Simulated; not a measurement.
We look at the energy of the free GaO(0001) layer (cell A) over GaO (P6₃/mmc). Reaction: 2 GaO (P6₃/mmc) → cell A. A negative value means that the right-hand side lies lower. The value is per atom of the right-hand side.

A: a layer of GaO (P6₃/mmc), 4 atoms, hexagonal cell of 3.10 Å (8.3 Å²), symmetry P-6m2 within 0.02 Å, 4.0 Å thick under 16 Å of vacuum, in-plane vectors held at the crystal's; planes from bottom to top: O | Ga × 2 | O; all atoms within 0.5 Å of the crystal's sites, in a cell too small to show a reconstruction; the host is a structure built by hand that this text hasn't matched to a measured one; spin state with PBE: run without spin.

The program with PAW potentials; structures come from PBE+D3(BJ) relaxations, nuclei static, no net charge. The program runs with its default PAW set. Other levels take these structures. HSE06 runs on coarser k-point meshes, mended by the PBE difference between the two meshes. The lattices are those relaxed with PBE+D3(BJ), so at other levels the solids can be strained, which adds to the spread. A dispersion term (D3(BJ), or D4 for r2SCAN) was computed beside these levels and is taken off wherever the name lacks it.

Levels: PBE, PBE+D3(BJ), PBEsol, r2SCAN, r2SCAN+D4, HSE06.

### Question
Is the change downhill or uphill at each level?

### Answer
too close to call: PBE (-4); uphill: PBE+D3(BJ) (54), PBEsol (14), r2SCAN (27), r2SCAN+D4 (65), HSE06 (6) (values in meV/atom; within 5 meV/atom of zero counts as too close to call). The levels shown span 69 meV/atom, from PBE (-4) to r2SCAN+D4 (65).
